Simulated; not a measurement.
## Effect of pressure 3 GPa on MoS2

The reference is MoS2 (space group P6_3/mmc, No. 194; a = 3.109 Å, c = 11.709 Å; layered, stacked along the Cartesian z axis).

Modification: a hydrostatic pressure of 3 GPa.

Level of theory: PBEsol-D3(BJ) (PAW; 420 eV plane waves; scalar-relativistic without spin-orbit coupling). Settings: 12×12×3 k-points, 0.05 eV Fermi–Dirac smearing.

| quantity | base | changed | shift |
|---|---|---|---|
| volume per atom | 16.34 Å³ | 15.74 Å³ | -0.60 Å³ |
| density | 5.42 g/cm³ | 5.63 g/cm³ | +0.21 g/cm³ |
| lattice parameter a | 3.109 Å | 3.085 Å | -0.024 Å |
| c/a ratio | 3.766 | 3.712 | -0.054 |
| shortest interatomic distance | 2.380 Å | 2.372 Å | -0.0086 Å |
| enthalpy H = E + PV relative to the base's energy | – | +0.30 eV/atom | – |
| band gap | 0.52 eV | 0.35 eV | -0.17 eV |
| gap character | indirect, Γ → K–Γ (44 % along) | indirect, Γ → K–Γ (44 % along) | – |
| smallest direct gap | 1.79 eV | 1.81 eV | +0.014 eV |
| mean gap deformation potential ΔEg/Δln V | – | +4.6 eV | – |
| width of the top valence band | 1.88 eV | 1.99 eV | +0.11 eV |
| hole mass | 1.1 mₑ along c, 0.50 mₑ across (at Γ) | 1.3 mₑ along c, 0.42 mₑ across (at Γ) | – |
| valence-band top at Γ (three highest levels, from the VBM) | 0.00, -0.96, -1.60 eV | 0.00, -0.83, -1.80 eV | – |

Final structure:

```
MoS2
1.0
    3.08541     0.00000     0.00000
   -1.54271     2.67205     0.00000
    0.00000     0.00000    11.45343
Mo S
2 4
Cartesian
  1.54271   0.89068   2.86336
  0.00000   1.78136   8.59007
  1.54271   0.89068  10.15588
  0.00000   1.78136   4.42916
  0.00000   1.78136   1.29755
  1.54271   0.89068   7.02427
```

Load acts through the strain it causes; cell and atoms are relaxed under it. Masses are band curvatures over ±0.01 Å⁻¹ around the edge. Whether these cells are dynamically stable was not tested.
